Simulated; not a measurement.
Start from Na in the bcc (W type) structure (space group Im-3m, No. 229; a = 4.1968 Å).

Structures relaxed with PBE, spin-orbit coupling left out, earlier PAW set.

Base:

Simulated powder pattern, Cu Kα1, λ = 1.54056 Å (kinematic, ideal powder, no thermal factors, no anomalous dispersion; the 8 strongest lines at most, above 2 %, up to 2θ = 90°):

```
2θ (°)  I/Imax (%)    hkl
------  ----------  -----
30.09          100  (110)
43.07           18  (200)
53.43           36  (211)
62.55           10  (220)
70.96           13  (310)
78.96          3.0  (222)
86.75           14  (321)
```

One thing is altered: H replaces 25.0 % of the Na, ordered in a cell of 4 atoms (starting symmetry P4/mmm) and fully relaxed.

Starting cell:

```xyz
4
Lattice="0.0000 -3.8468 0.0000 0.0000 0.0000 -3.8468 7.6935 0.0000 0.0000" Properties=species:S:1:pos:R:3 pbc="T T T"
Na     0.0000     0.0000     0.0000
Na     5.7701    -1.9234    -1.9234
Na     3.8468     0.0000     0.0000
H      1.9234    -1.9234    -1.9234
```

After the change:

Simulated powder pattern, Cu Kα1, λ = 1.54056 Å (kinematic, ideal powder, no thermal factors, no anomalous dispersion; the 8 strongest lines at most, above 2 %, up to 2θ = 90°):

| 2θ (°) | I/Imax (%) | hkl |
|---|---|---|
| 28.98 | 57 | (003) |
| 29.38 | 100 | (101) |
| 33.93 | 70 | (102) |
| 39.59 | 53 | (110) |
| 48.49 | 29 | (104) |
| 49.80 | 48 | (113) |
| 65.41 | 19 | (203) |
| 65.62 | 17 | (211) |

The indices refer to each structure's own conventional cell; one index is shown for lines that coincide. The space group is now P4/mmm (No. 123).

These are small ordered cells, not random alloys; other orderings at the same x differ. Whether these cells are dynamically stable was not tested. The final runs are not spin-polarised. Under x(H) = 0.25, 4 atoms, P4/mmm the cell changed shape so far that it is another structure.
